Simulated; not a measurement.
# Relaxation of the atoms of CuGaSe2 (P1, 8 atoms in the cell) at several settings

```xyz
8
Lattice="-2.8050 2.8050 5.5100 2.8050 -2.8050 5.5100 2.8050 2.8050 -5.5100" Properties=species:S:1:pos:R:3 pbc="T T T"
Ga    -0.0256    -0.0250     5.5238
Ga     2.7900     0.0236     2.7715
Cu     0.0105     0.0105    -0.0092
Cu     0.0001     2.7951     2.7459
Se     1.3953     1.4215     6.8737
Se     1.3828    -1.4115     4.1463
Se     1.4346     1.3938     1.3875
Se    -1.3778     1.4018     4.1104
```

Base: PBE, PAW files. Its settings: basis.ecutwfc = 420 eV; kpoints.mp_grid.grid = 3 3 4; hamiltonian.xc = pbe; hamiltonian.pseudopotentials = {kind: paw} (the program's default PAW files); scf.occupations.method = gaussian; scf.occupations.width = 0.05 eV. Starting volume 21.68 Å³ per atom.

Each line gives the change from the base single point and the result:

- atoms moved at random; relax: default → atoms; relax.f_tol: default → 0.1 eV/Å: pressure 2.88 GPa; largest force (vector length) 0.020 eV/Å; relaxation steps 4; free energy against the base single point -8.6 meV/atom.
- atoms moved at random; relax: default → atoms; relax.f_tol: default → 0.03 eV/Å: pressure 2.88 GPa; largest force (vector length) 0.018 eV/Å; relaxation steps 4; free energy against the base single point -8.6 meV/atom.
- atoms moved at random; relax: default → atoms; relax.f_tol: default → 0.005 eV/Å: pressure 2.88 GPa; largest force (vector length) 0.004 eV/Å; relaxation steps 5; free energy against the base single point -8.6 meV/atom.

The starting cell has typed, rounded lattice constants, without a prior relaxation at this level. Its atoms were displaced at random from the sites of space group no. 122. Spin polarisation is off. The program's pressure includes its estimate of the finite-basis (Pulay) stress.

Keys are those of the program.
